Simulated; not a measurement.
# Mo: transverse stress against strain

Mo (bcc, Im-3m, 15.794 Å³/atom at rest, cube axes along x, y and z) under a strain ε along a cube axis (axis z), the other axes held. PBE in a plane-wave DFT program (PAW, default set), 420 eV, 29×29×29 Γ-centred mesh, Fermi-Dirac smearing 0.10 eV; ions are relaxed within the symmetry of each cell. Stress is positive for a compressed cell.

Here s stands for strain and y for stress xx.

| strain (%) | stress xx (GPa) |
|---|---|
| -3.00 | ? |
| -1.50 | 2.51 |
| -1.00 | 1.65 |
| -0.50 | 0.81 |
| 0.00 | 0.00 |
| 0.50 | -0.79 |
| 1.00 | -1.55 |
| 1.50 | -2.29 |

### Question
Using a straight line, estimate the missing y at s = -3.00 from the other rows, showing the fit.

### Answer
Means: s 0, y 0.049. About the means, the sum of products is -11.200 and the sum of squares of s is 7.0000; the slope is their ratio. Least squares gives y = 0.049 - 1.6000·s. Residuals (row less fit): 0.061, 0.001, -0.039, -0.049, -0.039, 0.001, 0.061; standard error 0.051 (degrees of freedom: 5). The slope gives the elastic constant C12 = 160 ± 1.9 GPa. At the withheld row, y = 0.049 - 1.6000 × (-3.0) = 4.849 GPa. The calculation gives 5.26 GPa, 0.411 GPa above the prediction (5.4 % of the range of y in the table). The row lies outside the fitted rows, so this is an extrapolation. From the scatter of the fitted rows alone, a prediction at this place has a standard error of 0.079 GPa, so the miss is 5.2 times that.

One order more, fitted to all 13 runs of the series, follows each within 0.01, so the miss is the next term of a smooth law. In a metal these values are sensitive to mesh and smearing; energies are taken to zero smearing, stresses follow the free energy. Rows are the converged runs of the series near zero and its far end; series whose fitted rows scatter by over a few per cent of the range, as at a crossing or softening among them, aren't shown in this form. Most that stay on the fit to the last digits aren't either.
